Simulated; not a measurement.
The parent structure is GeAs (space group C2/m, No. 12; the known layered monoclinic structure type of GeAs; the layers run parallel to the Cartesian y axis).

```yaml
crystal:
  lattice:
    - [7.61530, -1.91200, 0.00000]
    - [7.61530, 1.91200, 0.00000]
    - [-1.52281, 0.00000, 9.26870]
  atoms:
    - { symbol: Ge, position: [0.62608, 0.62608, 0.92635] }
    - { symbol: Ge, position: [0.37392, 0.37392, 0.07365] }
    - { symbol: Ge, position: [0.74763, 0.74763, 0.78416] }
    - { symbol: Ge, position: [0.25237, 0.25237, 0.21584] }
    - { symbol: Ge, position: [0.06928, 0.06928, 0.58899] }
    - { symbol: Ge, position: [0.93072, 0.93072, 0.41101] }
    - { symbol: As, position: [0.02956, 0.02956, 0.83608] }
    - { symbol: As, position: [0.97044, 0.97044, 0.16392] }
    - { symbol: As, position: [0.35151, 0.35151, 0.80756] }
    - { symbol: As, position: [0.64849, 0.64849, 0.19244] }
    - { symbol: As, position: [0.66321, 0.66321, 0.53800] }
    - { symbol: As, position: [0.33679, 0.33679, 0.46200] }
```

Cartesian axes are those of the cell as printed.

Computed with PBEsol, without spin-orbit coupling.

The change: a pure shear with ε_yz = ε_zy = -0.0195, atoms relaxed at fixed cell.

Q: How does this affect the stress and energy relative to the base?

A: The stress (xx, yy, zz, yz, xz, xy; compression positive) amounts to (0.05, -0.01, -0.02, 0.92, 0.00, 0.46) GPa; the energy goes up by 2.5 meV/atom.

The cells carry an imposed strain or load. No phonon test of stability was made. No dispersion term is included in the PBEsol runs.
